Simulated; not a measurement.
ZrS2: response to strain

Base system: ZrS$_{2}$ in the CdI2 type structure (space group P-3m1, No. 164; layered, stacked along the Cartesian z axis).

```yaml
crystal:
  lattice:
    - [3.63482, 0.00000, 0.00000]
    - [-1.81741, 3.14785, 0.00000]
    - [0.00000, 0.00000, 5.71966]
  atoms:
    - { symbol: Zr, position: [0.00000, 0.00000, 0.00000] }
    - { symbol: S, position: [0.33333, 0.66667, 0.25534] }
    - { symbol: S, position: [0.66667, 0.33333, 0.74466] }
```

Cartesian axes are those of the cell as printed.

Strains are applied to the cell and any free atomic positions relax; under biaxial strain the out-of-plane vector relaxes too; under stress the whole cell relaxes.

Calculations: Kohn–Sham DFT with the PBE-D3(BJ) functional, run with PAW and 420 eV plane waves, no spin-orbit coupling.

Notes on the quantities. pressure: mean of the normal stresses, compression positive.

```tsv
change	pressure	smallest direct gap	space group	gap character
base	0.0 kbar	1.41 eV	P-3m1 (No. 164)	indirect, Γ → L
biaxial strain +0.15 %, plane normal [001], relaxed out of plane	-1.6 kbar	1.40 eV	P-3m1 (No. 164)	indirect, Γ → L
biaxial strain +1.94 %, plane normal [001], relaxed out of plane	-19.3 kbar	1.29 eV	P-3m1 (No. 164)	indirect, Γ → L
biaxial strain +4.46 %, plane normal [001], relaxed out of plane	-40.4 kbar	1.14 eV	P-3m1 (No. 164)	indirect, Γ → L
biaxial strain +4.99 %, plane normal [001], relaxed out of plane	-44.4 kbar	1.12 eV	P-3m1 (No. 164)	indirect, Γ → L
isotropic strain −0.76 %	10.9 kbar	1.39 eV	P-3m1 (No. 164)	indirect, Γ → L
isotropic strain −0.27 %	3.8 kbar	1.40 eV	P-3m1 (No. 164)	indirect, Γ → L
uniaxial strain ε_xx = −4.22 %	26.9 kbar	1.09 eV	C2/m (No. 12)	indirect, Γ → M₂
uniaxial strain ε_xx = +1.92 %	-10.5 kbar	1.30 eV	C2/m (No. 12)	indirect, Γ → L₂
uniaxial stress, 8 GPa compression along z	–	0.77 eV	P-3m1 (No. 164)	indirect, Γ → M
```

Beyond what the load breaks, stability against distortions was not tested. Labels are those of the standard path for the cell's own space group.
